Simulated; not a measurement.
## ZnSnP2, response to strain

Start from ZnSnP2 in the chalcopyrite structure (space group I-42d, No. 122; a = 5.702 Å, c = 11.436 Å). Axes: x, y, z lie along a, b, c of the conventional cell.

Strains are applied to the cell and any free atomic positions relax; under biaxial strain the out-of-plane vector relaxes too.

Method: PBE (PAW; 420 eV plane waves; no spin-orbit coupling).

Notes on the quantities. energy relative to the base: free energy F; pressure: mean of the normal stresses, compression positive.

```tsv
change	volume per atom	width of the top valence band	energy relative to the base	pressure	band gap
base	23.24 Å³	1.33 eV	0 meV/atom	0.00 GPa	0.68 eV
biaxial strain −1.29 %, plane normal [001], relaxed out of plane	22.91 Å³	1.36 eV	+2.5 meV/atom	0.92 GPa	0.69 eV
biaxial strain +2.28 %, plane normal [001], relaxed out of plane	23.79 Å³	1.47 eV	+7.3 meV/atom	-1.44 GPa	0.45 eV
isotropic strain −5.63 %	19.53 Å³	1.82 eV	+165 meV/atom	16.78 GPa	1.01 eV
isotropic strain −4.99 %	19.93 Å³	1.76 eV	+127 meV/atom	14.15 GPa	1.07 eV
isotropic strain −0.73 %	22.74 Å³	1.39 eV	+2.3 meV/atom	1.50 GPa	0.79 eV
isotropic strain +0.49 %	23.58 Å³	1.30 eV	+1.0 meV/atom	-0.92 GPa	0.61 eV
isotropic strain +0.78 %	23.79 Å³	1.28 eV	+2.5 meV/atom	-1.43 GPa	0.57 eV
uniaxial strain ε_zz = +0.62 %	23.38 Å³	1.32 eV	+0.3 meV/atom	-0.40 GPa	0.64 eV
```

Stability against distortions was not tested.
